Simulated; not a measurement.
# Worked sum: energy of one form of Ga2O3 over another

We look at the energy of one form of Ga2O3 over another. The value is E(A) − E(B), in meV per atom.

A: Ga2O3 (corundum, R-3c), 10 atoms in the cell. Conventional cell: a = b = 5.058 Å, c = 13.622 Å, α = β = 90.00°, γ = 120.00°.

B: Ga2O3 (C2/m), 10 atoms in the cell.
```yaml
crystal:
  lattice:
    - [0.00000, 3.08324, 0.00000]
    - [-1.39786, 0.00000, 5.70860]
    - [6.22743, -1.54162, 0.00643]
  atoms:
    - { symbol: Ga, position: [0.34150, 0.68577, 0.68301] }
    - { symbol: Ga, position: [0.65850, 0.31423, 0.31699] }
    - { symbol: Ga, position: [0.91008, 0.20525, 0.82017] }
    - { symbol: Ga, position: [0.08992, 0.79475, 0.17983] }
    - { symbol: O, position: [0.50398, 0.74333, 0.00796] }
    - { symbol: O, position: [0.49602, 0.25667, 0.99204] }
    - { symbol: O, position: [0.82631, 0.43567, 0.65263] }
    - { symbol: O, position: [0.17369, 0.56433, 0.34737] }
    - { symbol: O, position: [0.16352, 0.10922, 0.32705] }
    - { symbol: O, position: [0.83648, 0.89078, 0.67295] }
```

Setting: static, neutral cells (PAW) whose structures rest at the PBE level. The program runs with its default PAW set. Other levels take these structures. The lattices are those relaxed with PBE, so at other levels the solids can be strained, which adds to the spread. A dispersion term (D3(BJ), or D4 for r2SCAN) was computed beside these levels and is taken off wherever the name lacks it.

Total energies of the cells in eV, at zero smearing width. They compare only within one column; the weights balance every element.

```json
[
 {"cell": "A: Ga2O3 (corundum)", "atoms": "10", "weight": "+1", "PBE": "-18539.81424", "LDA": "-18163.60122"},
 {"cell": "B: Ga2O3 (C2/m)", "atoms": "10", "weight": "−1", "PBE": "-18540.11910", "LDA": "-18163.60684"}
]
```

PBE: (-18539.81424) − (-18540.11910) = 0.305 eV; dividing by 10 atoms gives 30 meV/atom.

LDA: (-18163.60122) − (-18163.60684) = 0.006 eV; dividing by 10 atoms gives 1 meV/atom.

What follows from the PBE value: Against the thermal energy at 300 K, k_BT = 25.9 meV, the difference of 30.5 meV per atom is 1.2 k_BT. To turn the order at 1000 K, where k_BT = 86.2 meV, the higher one would need 0.35 k_B per atom more entropy.
